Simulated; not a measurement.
RuO2 with two functionals, pressure −1 GPa

Take RuO2 in the rutile structure (space group P4_2/mnm, No. 136; a = 4.525 Å, c = 3.120 Å) as the base.

(Cell as relaxed with PBE.)

Levels (PAW, earlier PAW set): PBE (420 eV, spin-orbit coupling left out); PBEsol (420 eV, scalar-relativistic without spin-orbit coupling).

Each level relaxes its own structure.

| base | PBE | PBEsol |
|---|---|---|
| volume per atom | 10.64 Å³ | 10.29 Å³ |
| lattice parameter a | 452.5 pm | 446.7 pm |
| band gap | zero | zero |

The change: hydrostatic tension (pressure −1 GPa).

```json
[
 {"quantity": "c/a ratio", "PBE": "0.689", "PBEsol": "0.692"},
 {"quantity": "shortest interatomic distance", "PBE": "195.9 pm", "PBEsol": "193.7 pm"},
 {"quantity": "band gap", "PBE": "zero", "PBEsol": "zero"}
]
```

PBE's c/a ratio lies 0.003 below PBEsol's; PBE's shortest interatomic distance lies 2.2 pm above PBEsol's (1.2 %); the two agree on the band gap. Neither level is exact; PBEsol is the comparison here, not a measurement.

Load acts through the strain it causes; cell and atoms are relaxed under it. Stability against distortions was not tested. No Hubbard U is applied, and correlation can decide whether such a compound is a metal. The final runs are not spin-polarised.
